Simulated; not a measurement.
## KMgF3, pressure series

The parent structure is KMgF₃ in the cubic perovskite structure (space group Pm-3m, No. 221; a = 4.0543 Å).

Cell and atoms are relaxed at each pressure.

The values are results of PBE, spin-orbit coupling left out, not measurements.

```csv
case,density,smallest direct gap
base,3.00 g/cm³,7.28 eV
pressure −2 GPa,2.91 g/cm³,7.05 eV
pressure −1 GPa,2.95 g/cm³,7.17 eV
pressure 0.3 GPa,3.01 g/cm³,7.31 eV
pressure 0.7 GPa,3.03 g/cm³,7.35 eV
pressure 1.5 GPa,3.07 g/cm³,7.44 eV
pressure 3 GPa,3.13 g/cm³,7.58 eV
pressure 5 GPa,3.20 g/cm³,7.76 eV
pressure 7.5 GPa,3.29 g/cm³,7.97 eV
pressure 10 GPa,3.37 g/cm³,8.17 eV
```

Load acts through the strain it causes; cell and atoms are relaxed under it. No phonon test of stability was made. No other phases were tried under pressure.
